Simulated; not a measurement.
Start from TiC in the rock salt structure (space group Fm-3m, No. 225; a = 4.3331 Å; relaxed with 0.1 eV smearing). Axes: x, y, z lie along the cube axes.

All numbers come from PBE (PAW, no SOC).

Perturbation: the cell is stretched by 3.59 % along z with no lateral relaxation; the atoms relax in the strained cell.

Q: How does this affect the energy relative to the base?

A: The energy grows by 18 meV/atom.

Q: Estimate the effect on the stress.

A: The stress (xx, yy, zz, yz, xz, xy; compression positive) amounts to (-4.1, -4.1, -14.9, 0.0, 0.0, 0.0) GPa.

Stability against distortions was not tested. The base started in Pnma and relaxed to Fm-3m at this level. All final runs are without spin polarisation.
